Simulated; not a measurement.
An input (PBEsol (plane waves to 420 eV, PAW, scalar-relativistic without spin-orbit coupling)):

Input:
```yaml
crystal:
  lattice:
    - [0.0349568575, 3.0663910055, 3.0663910055]
    - [3.0663910055, 0.0349568575, 3.0663910055]
    - [3.101347863, 3.101347863, 0]
  atoms:
    - { symbol: Hg, position: [0, 0, 0] }
    - { symbol: Se, position: [0.25, 0.25, 0.25] }
basis: { ecutwfc: 420, ecutrho_ratio: 4, xc_grid: 2, fft_grid_basis: typed }
kpoints: { mp_grid: { grid: [9, 9, 9] } }
hamiltonian:
  xc: pbesol
  dispersion: none
  pseudopotentials: { kind: paw }
scf: { occupations: { method: fermi_dirac, width: 0.05 }, convergence: { dr2_threshold: 0.0000000002 } }
relax: { f_tol: 0.005, max_steps: 50 }
output: { forces: true, stress: true }
checkpoint: { write: state.ck, write_every: 1000 }
```

Problem. Which symmetry and how many k-points will the program report, and about how many plane waves at Γ?

Solution. Space group Imm2 (ITA 44) with 4 operations, k-points 125 of 729, and 1143 plane waves at Γ.

The cells carry an imposed strain or load. No phonon test of stability was made. The final runs are not spin-polarised. The cell was made from HgSe in the zinc blende structure (space group F-43m, No. 216) by this change: tensor shear ε_xy = +1.14 %.
